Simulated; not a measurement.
A structure of rock-salt TiN (1 1 1) on diamond (1 1 1) (film strained to the substrate, faces as cut) off equilibrium:

```
CELL_PARAMETERS angstrom
      5.05093     0.00000     0.02808
      2.52547     4.37424     0.03579
      0.24372    -0.78738    25.01529
ATOMIC_POSITIONS crystal
  C  0.95222 0.59857 0.05952
  C  0.45049 0.59853 0.05950
  C  0.95101 0.09862 0.06015
  C  0.44960 0.10038 0.05936
  C  0.28641 0.92887 0.04116
  C  0.78618 0.93045 0.04138
  C  0.28715 0.42996 0.03972
  C  0.78853 0.42864 0.04141
  C  0.60450 0.27774 0.14296
  C  0.10484 0.27801 0.14300
  C  0.60476 0.77784 0.14276
  C  0.10512 0.77748 0.14300
  C  0.94190 0.60808 0.12237
  C  0.44139 0.60748 0.12232
  C  0.94133 0.10807 0.12272
  C  0.44067 0.10868 0.12226
  C  0.25830 0.95645 0.22552
  C  0.75826 0.95642 0.22549
  C  0.25833 0.45642 0.22559
  C  0.75818 0.45661 0.22549
  C  0.59463 0.28677 0.20492
  C  0.09484 0.28681 0.20496
  C  0.59471 0.78679 0.20482
  C  0.09489 0.78658 0.20495
  C  0.91153 0.63522 0.30796
  C  0.41140 0.63519 0.30799
  C  0.91115 0.13538 0.30794
  C  0.41144 0.13490 0.30797
  C  0.24792 0.96537 0.28736
  C  0.74797 0.96539 0.28734
  C  0.24813 0.46527 0.28740
  C  0.74795 0.46559 0.28734
  C  0.56396 0.31373 0.39045
  C  0.06479 0.31384 0.39031
  C  0.56569 0.81303 0.39046
  C  0.06479 0.81473 0.39044
  C  0.90180 0.64425 0.36978
  C  0.40135 0.64412 0.36983
  C  0.90071 0.14468 0.36977
  C  0.40137 0.14351 0.36979
  C  0.22184 0.99333 0.47270
  C  0.71841 0.99230 0.47304
  C  0.21418 0.49578 0.47266
  C  0.71943 0.48786 0.47264
  C  0.55256 0.32277 0.45227
  C  0.05513 0.32262 0.45204
  C  0.55731 0.82018 0.45230
  C  0.05521 0.82502 0.45227
  C  0.85478 0.67150 0.55622
  C  0.37252 0.67034 0.55279
  C  0.88800 0.15360 0.55625
  C  0.37239 0.18705 0.55623
  C  0.21802 0.99905 0.53467
  C  0.70844 0.00108 0.53493
  C  0.20130 0.51065 0.53463
  C  0.70665 0.49358 0.53456
  N  0.36333 0.27029 0.61275
  N  0.76885 0.67966 0.61261
  N  0.95315 0.08377 0.61271
  N  0.01849 0.68958 0.71131
  N  0.34270 0.01247 0.71083
  N  0.66641 0.36673 0.71109
  N  0.65657 0.03586 0.81258
  N  0.99073 0.36882 0.81259
  N  0.32348 0.70169 0.81270
  N  0.30602 0.38328 0.91409
  N  0.63812 0.71579 0.91549
  N  0.97372 0.04772 0.91553
  Ti 0.68524 0.01753 0.66358
  Ti 0.01908 0.35019 0.66363
  Ti 0.35785 0.68136 0.64074
  Ti 0.33342 0.36420 0.76117
  Ti 0.66413 0.69611 0.76120
  Ti 0.00245 0.02670 0.76119
  Ti 0.98051 0.70947 0.86259
  Ti 0.31425 0.04146 0.86266
  Ti 0.64872 0.37487 0.86257
  Ti 0.62847 0.05756 0.96220
  Ti 0.96608 0.39021 0.96203
  Ti 0.29924 0.71860 0.96376
```

All values below come from PBE (plane waves to 420 eV, PAW). No spin–orbit coupling; the runs are not spin-polarised. Its k-point mesh 6×6×1, Fermi–Dirac width 0.05 eV.

What forces act on the atoms (eV/Å, in the order given), and what is the pressure?


| atom | Fx | Fy | Fz |
|---|---|---|---|
| C1 | -0.256 | 0.389 | 0.588 |
| C2 | 0.509 | -0.238 | 0.247 |
| C3 | -0.146 | 0.051 | 0.578 |
| C4 | -0.129 | -0.336 | 0.514 |
| C5 | 0.534 | 1.057 | -0.433 |
| C6 | 0.807 | -0.793 | -0.256 |
| C7 | -0.140 | -0.147 | -0.715 |
| C8 | -1.011 | 0.235 | -0.179 |
| C9 | 0.024 | -0.049 | -0.189 |
| C10 | -0.064 | 0.005 | -0.082 |
| C11 | 0.013 | -0.014 | -0.267 |
| C12 | -0.034 | 0.038 | -0.090 |
| C13 | 0.009 | -0.166 | 0.353 |
| C14 | -0.198 | 0.178 | 0.461 |
| C15 | 0.058 | -0.012 | 0.222 |
| C16 | 0.085 | 0.060 | 0.407 |
| C17 | -0.045 | -0.002 | -0.078 |
| C18 | -0.026 | -0.009 | -0.097 |
| C19 | -0.038 | -0.007 | -0.053 |
| C20 | -0.030 | -0.019 | -0.087 |
| C21 | 0.002 | 0.047 | 0.063 |
| C22 | 0.052 | 0.006 | 0.040 |
| C23 | 0.006 | 0.007 | 0.064 |
| C24 | 0.024 | -0.020 | 0.055 |
| C25 | 0.002 | -0.004 | -0.027 |
| C26 | -0.017 | -0.016 | -0.023 |
| C27 | -0.027 | -0.011 | -0.029 |
| C28 | -0.008 | -0.020 | -0.024 |
| C29 | 0.033 | 0.010 | 0.033 |
| C30 | 0.013 | 0.014 | 0.024 |
| C31 | 0.020 | 0.018 | 0.023 |
| C32 | 0.014 | 0.012 | 0.044 |
| C33 | -0.058 | -0.021 | -0.062 |
| C34 | -0.008 | -0.012 | -0.044 |
| C35 | 0.017 | -0.040 | -0.050 |
| C36 | -0.012 | 0.044 | -0.049 |
| C37 | -0.010 | -0.008 | 0.021 |
| C38 | 0.026 | 0.004 | 0.038 |
| C39 | 0.049 | -0.025 | 0.018 |
| C40 | 0.036 | 0.037 | 0.008 |
| C41 | 0.157 | 0.130 | -0.055 |
| C42 | -0.011 | -0.004 | -0.084 |
| C43 | -0.220 | 0.068 | -0.052 |
| C44 | 0.048 | -0.224 | -0.043 |
| C45 | 0.132 | -0.059 | 0.021 |
| C46 | -0.006 | 0.011 | -0.127 |
| C47 | -0.005 | 0.146 | 0.005 |
| C48 | -0.119 | -0.074 | 0.025 |
| C49 | -0.516 | -0.018 | -0.564 |
| C50 | 0.035 | -0.006 | 0.931 |
| C51 | 0.216 | -0.448 | -0.559 |
| C52 | 0.218 | 0.461 | -0.530 |
| C53 | -0.151 | 0.243 | -0.053 |
| C54 | 0.003 | -0.003 | 0.216 |
| C55 | -0.168 | -0.281 | -0.042 |
| C56 | 0.270 | 0.011 | -0.035 |
| N57 | 0.089 | 0.243 | 0.700 |
| N58 | -0.227 | -0.041 | 0.703 |
| N59 | 0.188 | -0.185 | 0.677 |
| N60 | 0.085 | 0.004 | -0.087 |
| N61 | -0.051 | -0.115 | -0.152 |
| N62 | -0.068 | 0.051 | -0.129 |
| N63 | 0.028 | -0.065 | -0.076 |
| N64 | -0.045 | 0.009 | -0.069 |
| N65 | 0.058 | 0.079 | 0.019 |
| N66 | -0.011 | -0.016 | -0.949 |
| N67 | 0.039 | -0.006 | -0.071 |
| N68 | -0.012 | 0.079 | 0.009 |
| Ti69 | -0.026 | -0.013 | 0.569 |
| Ti70 | 0.022 | 0.012 | -0.092 |
| Ti71 | -0.049 | 0.016 | -0.426 |
| Ti72 | 0.079 | 0.151 | 0.113 |
| Ti73 | -0.196 | 0.007 | -0.079 |
| Ti74 | 0.127 | -0.131 | -0.036 |
| Ti75 | 0.167 | -0.114 | 0.572 |
| Ti76 | 0.085 | -0.029 | 0.599 |
| Ti77 | -0.128 | 0.168 | 0.579 |
| Ti78 | -0.813 | 0.493 | -0.907 |
| Ti79 | 0.686 | -0.061 | -0.954 |
| Ti80 | 0.012 | -0.733 | -0.536 |

Pressure: 3.73 GPa.
